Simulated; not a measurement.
Several settings converged on Zr2V3Fe (R3m, 6 atoms in the cell)

```
CELL_PARAMETERS angstrom
      2.61988     1.51259     4.01689
     -2.61988     1.51259     4.01689
      0.00000    -3.02518     4.01689
ATOMIC_POSITIONS crystal
  Zr 0.63002 0.63002 0.63002
  Zr 0.37413 0.37413 0.37413
  V  0.00000 0.50000 0.00000
  V  0.00000 0.00000 0.50000
  V  0.50000 0.00000 0.00000
  Fe 0.00000 0.00000 0.00000
```
Moments meant for the start (each program seeds them in its own way; μB, in the order of the atoms Zr Zr V V V Fe): 0.0 0.0 2.0 2.0 2.0 4.0.

Base method: PBEsol, default PAW files made with PBE (plane waves).

Base settings: basis.ecutwfc = 420 eV; kpoints.mp_grid.grid = 5 5 5; hamiltonian.xc = pbesol; hamiltonian.pseudopotentials = {kind: paw} (the program's default PAW files); magnetization.spin_polarized = true; scf.occupations.method = gaussian; scf.occupations.width = 0.1 eV.

The count of work is k-points × plane waves × bands × iterations; it is no time. Core times come from one kind of shared machine, to one figure; runs under 30 s give none.

**The k-point mesh**

Only quantities that move along the ladder and can be compared are tabulated.

```tsv
kpoints.mp_grid.grid	free energy less the last step's (meV/atom)	pressure (GPa)	largest difference of a force vector from the last step's (eV/Å)	count of work / last	core time / last (rough)
2 2 2	-52.43	-7.29	0.283	0.18	–
3 3 3	11.24	-5.92	0.177	0.098	–
4 4 4	-4.36	-6.13	0.023	0.19	–
5 5 5	1.97	-5.86	0.022	0.79	0.7
6 6 6	0.14	-5.98	0.007	1.2	1
8 8 8	0.00	-5.98	0.000	1.0	1
```

Coarsest kpoints.mp_grid.grid that holds the pressure within 1 GPa of the last step, with all finer ones: 3 3 3, at 0.098 of the last step's count of work; the step before is off by 1.3 GPa.

Coarsest kpoints.mp_grid.grid that holds the forces within 0.02 eV/Å of the last step, with all finer ones: 6 6 6; the step before is off by 0.022 eV/Å.

Coarsest kpoints.mp_grid.grid that holds the free energy within 5 meV/atom of the last step, with all finer ones: 4 4 4, at 0.19 of the last step's count of work; the step before is off by 11 meV/atom.

**The k-point mesh at a smearing width of 0.02 eV**

In this ladder: scf.occupations.width = 0.02 eV. The two coarser meshes end with a small net moment and the two finer ones without, so differences between these pairs mix the mesh's effect with a change of magnetic state.

Only quantities that move along the ladder and can be compared are tabulated.

```csv
kpoints.mp_grid.grid,free energy less the last step's (meV/atom),pressure (GPa),largest difference of a force vector from the last step's (eV/Å),net moment (μB/atom),count of work / last,core time / last (rough)
3 3 3,12.33,-5.88,0.202,0.080,0.076,–
5 5 5,2.89,-5.81,0.030,0.063,0.075,0.10
7 7 7,-0.17,-6.10,0.022,0.000,0.59,0.6
9 9 9,0.00,-6.01,0.000,0.000,1.0,1
```

Coarsest kpoints.mp_grid.grid that holds the forces within 0.02 eV/Å: not settled: the last two steps still differ by 0.022 eV/Å, over half the tolerance, so the ladder does not show it.

Coarsest kpoints.mp_grid.grid that holds the pressure within 0.1 GPa: not settled: the last two steps still differ by 0.08 GPa, over half the tolerance, so the ladder does not show it.

Coarsest kpoints.mp_grid.grid that holds the free energy within 2 meV/atom of the last step, with all finer ones: 7 7 7; the step before is off by 2.9 meV/atom.

**The k-point mesh at a smearing width of 0.3 eV**

In this ladder: scf.occupations.width = 0.3 eV.

Only quantities that move along the ladder and can be compared are tabulated.

```csv
kpoints.mp_grid.grid,free energy less the last step's (meV/atom),largest difference of a force vector from the last step's (eV/Å),count of work / last,core time / last (rough)
3 3 3,7.92,0.134,0.071,–
5 5 5,0.25,0.012,0.22,0.2
7 7 7,-0.07,0.001,0.52,0.5
9 9 9,0.00,0.000,1.0,1
```

Coarsest kpoints.mp_grid.grid that holds the forces within 0.02 eV/Å of the last step, with all finer ones: 5 5 5, at 0.22 of the last step's count of work and about 0.2 of the last step's time; the step before is off by 0.13 eV/Å.

Coarsest kpoints.mp_grid.grid that holds the free energy within 0.5 meV/atom of the last step, with all finer ones: 5 5 5, at 0.22 of the last step's count of work and about 0.2 of the last step's time; the step before is off by 7.9 meV/atom.

On the base run: the starting cell comes from a database of computed structures (which also holds hypothetical and non-ambient phases and stackings), without a prior relaxation at this level. Its lattice was rescaled by up to half a per cent. One atom was moved a little off its site on purpose. The starting moments vanished: the run ended non-magnetic, which need not be the lowest state. The program warned that a starting moment was not kept. In the base run, with a pressure of about -6 GPa the cell is away from its equilibrium volume at this level. The program's pressure includes its estimate of the finite-basis (Pulay) stress.

Keys are those of the program.
